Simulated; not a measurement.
The parent structure is TiAl (space group P4/mmm, No. 123; a = 2.8241 Å, c = 4.0748 Å; relaxed with 0.1 eV smearing). Axes: x, y, z lie along a, b, c of the conventional cell.

Method: Kohn–Sham DFT with the PBE functional, run with PAW and 420 eV plane waves, scalar-relativistic without spin-orbit coupling.

The change: uniaxial strain ε_xx = −2.00 %, all other strain components held at zero; the atoms relax in the strained cell.

**Question.** Predict the stress tensor and what it implies for the stiffness.

**Answer.** Stress of the strained cell less that of the base (GPa, compression positive):
```
    4.2     0.0     0.0
    0.0     1.2     0.0
    0.0     0.0     1.8
```

Then −Δσ_ii/ε with ε = -0.0200 gives secant stiffness values (nonlinear terms included at this strain): C11 ≈ 212 GPa, C12 ≈ 60 GPa and C13 ≈ 88 GPa.

As a check, the harmonic strain energy −½ V₀ Δσ:ε is 4.3 meV/atom; the computed energy rise is 4.2 meV/atom.

Whether these cells are dynamically stable was not tested. The final runs are not spin-polarised.
